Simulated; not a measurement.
Band structure of CsI (P1, 2 atoms in the cell).

```xyz
2
Lattice="4.6652 0.0000 0.0000 0.0000 4.6652 0.0000 0.0000 0.0000 4.6652" Properties=species:S:1:pos:R:3 pbc="T T T"
Cs    -0.0101    -0.0171    -0.0014
I      2.3427     2.3497     2.3340
```

Level of theory: PBE (plane waves, PAW).

Settings: kpoints.mp_grid.grid = 5 5 5; hamiltonian.xc = pbe; hamiltonian.pseudopotentials = {kind: paw} (the program's default PAW files); scf.occupations.method = fermi_dirac; scf.occupations.width = 0.05 eV; kpoints.band_path.npoints = 8.

The starting cell comes from a database of computed structures (which also holds hypothetical and non-ambient phases and stackings), without a prior relaxation at this level. Its atoms were displaced at random from the sites of space group no. 221. Spin-orbit coupling is off.

Problem. Predict the gap along the standard path and the places of the band edges.

Solution. The gap along the path is 3.69 eV, from M to Γ; the smallest direct gap on it is 3.78 eV.

Levels in eV from the top of the valence band on the path, bands 10 to 16:
| point | 10 | 11 | 12 | 13 | 14 | 15 | 16 |
|---|---|---|---|---|---|---|---|
| Γ | -7.17 | -0.09 | -0.09 | -0.09 | 3.69 | 4.28 | 4.28 |
| X | -7.12 | -1.40 | -0.20 | -0.20 | 5.22 | 6.23 | 6.45 |
| M | -7.09 | -0.81 | -0.81 | 0.00 | 4.26 | 4.90 | 6.09 |
| R | -7.38 | -1.15 | -1.15 | -1.15 | 6.98 | 6.98 | 6.99 |

Keys are those of the program.
